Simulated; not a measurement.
Consider ZnS in the wurtzite structure (space group P6_3mc, No. 186).

```
ZnS
1.0
    3.80610     0.00000     0.00000
   -1.90305     3.29618     0.00000
    0.00000     0.00000     6.24474
Zn S
2 2
Cartesian
  1.90305   1.09873   6.24317
  0.00000   2.19745   3.12080
  1.90305   1.09873   3.90579
  0.00000   2.19745   0.78342
```

Cartesian axes are those of the cell as printed.

Method: r2SCAN, PAW, 500 eV (no SOC).

One change was made to it. Results:

The valence-band top at Γ (three highest levels, from the VBM) becomes 0.00, -0.02, -0.12 eV (base: 0.00, 0.00, -0.08 eV); the band gap shrinks by 0.02 eV, from 2.78 eV to 2.76 eV.

### Question
What was done to the base?
A. isotropic strain −2.71 %
B. isotropic strain −2.62 %
C. biaxial strain +2.28 %, plane normal [001]
D. tensor shear ε_yz = −0.98 %

### Answer
D, tensor shear ε_yz = −0.98 %. For comparison, the band gap in the other runs: isotropic strain −2.62 % gives 3.16 eV; isotropic strain −2.71 % gives 3.18 eV; biaxial strain +2.28 %, plane normal [001] gives 2.63 eV.

Relaxations started from symmetric cells, and stability against distortions was not tested.
